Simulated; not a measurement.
Base system: HfO$_{2}$ in the fluorite structure (space group Fm-3m, No. 225).

```
HfO2
1.0
    0.00000     2.52945     2.52945
    2.52945     0.00000     2.52945
    2.52945     2.52945     0.00000
Hf O
1 2
Direct
  0.00000   0.00000   0.00000
  0.25000   0.25000   0.25000
  0.75000   0.75000   0.75000
```

The values are results of r2SCAN (PAW; 500 eV plane waves; no SOC), earlier PAW set, not measurements.

Before the change:

- Electron mass: 1.0 mₑ along k, 0.75 mₑ across (at X)
- Width of the top valence band: 1.90 eV
- Band gap: 4.30 eV

Perturbation: an isotropic linear strain of −1.78 %, atoms relaxed at fixed cell.

Task: Predict the new electron mass, width of the top valence band and band gap.

Result: The electron mass goes from 1.0 mₑ along k, 0.75 mₑ across (at X) to 1.1 mₑ along k, 0.73 mₑ across (at X); the width of the top valence band rises by 0.06 eV (1.90 eV → 1.96 eV); the band gap goes up by 0.14 eV to 4.44 eV.

With Hf present, leaving out spin-orbit coupling can change the band edges. Effective masses come from finite differences of ±0.01 Å⁻¹. Along k means along the line from Γ to the band edge. Whether these cells are dynamically stable was not tested. This is not the structure that HfO2 has at room temperature and ambient pressure.
